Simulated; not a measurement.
Take Mn₂CoS₄ in a hypothetical defect-chalcopyrite structure (space group I-4, No. 82; a = 5.225 Å, c = 10.267 Å; ferrimagnetic) as the base. Axes: x, y, z lie along a, b, c of the conventional cell.

All numbers come from plane-wave PAW DFT at the PBE level (unnamed code 420 eV), no SOC.

Base values:

```
Item                  Result
-------------------  -------
Largest site moment  3.35 μB
```

It is then changed as follows: biaxial strain +2.63 %, plane normal [001], relaxed out of plane (Cartesian); in-plane vectors clamped, the third vector and the atoms free.

Task: What happens to the energy relative to the base?

Result: The energy rises by 3.4 meV/atom.

Task: How does this affect the largest site moment?

Result: The largest site moment rises by 0.08 μB (3.35 μB → 3.43 μB).

The magnetic state is the one reached from the starting moments; the order of lowest energy can differ, and small cells can't hold many antiferromagnetic ones. Without a gap, meshes like the base's 12×12×12 leave anisotropic stresses uncertain by several tenths of a GPa, and small strain energies with them. Whether these cells are dynamically stable was not tested. The base was started with the Mn and Co moments parallel, and the Co moment turned over to oppose Mn; another magnetic solution may exist.
